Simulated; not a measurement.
CsCl (B2 (CsCl type)), {100} plane, cut in the gap of 2.10 Å between Cl and Cs layers, slip along <100>. One fault in a tilted cell, atoms relaxed along the normal alone, height held. The relaxation kept the symmetry of its start, so a lower minimum of less symmetry isn't excluded. Γ-centred 6×6×2 mesh, Fermi-Dirac smearing of 0.05 eV. On the geometry relaxed with PBE (plane waves, PAW), PBE's highest fault energy of the shifts 1/6, 1/3, 1/2 and 2/3 is 0.11 J/m². No spin-orbit coupling.

Q: What does r2SCAN give on the same geometry, and which way does PBE differ? What does the single point cost against one with a GGA (PBEsol)?

A: 0.14 J/m²: PBE lies below it by 22 %. The others differ from it by -82 % (LDA), -58 % (PBEsol). A single point costs under twice PBEsol's. r2SCAN is a yardstick, not the exact value, and runs at PBE's lattice, where the bulk stands at -2.7 GPa in LDA, -1.4 GPa in PBEsol, -0.8 GPa in r2SCAN.
